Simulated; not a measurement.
In a bare Pt wire along [100], 9 atoms a period, spin-degenerate bands cross the Fermi level 15 times between Γ and the zone edge.

These are PBE (plane waves to 420 eV, PAW) values and carry that method's errors. Mesh 1×1×16. No spin polarisation, so a magnetic state wasn't tested. Isolated but for its images some 10 Å away. An idealised model, cut from fcc Pt and then relaxed: its period is now 2.65 Å, far below the cube edge of fcc Pt, so the wire no longer has the fcc structure. Symmetry and one short period hold its shape; lower forms weren't sought. Values not marked SOC lack spin–orbit coupling.

Q: What are the conductance and the two-terminal resistance of a perfect, endless piece?

A: Each crossing on the half of the zone with k > 0 has a partner at −k, so it gives one mode in each direction. Counting spin there are 30 modes, each carrying e²/h = 38.74 μS. G = 30 × 38.74 = 1162.2 μS and R = 1/G = 0.86 kΩ, whatever the length. Scattering by phonons, roughness and contacts can only raise R.
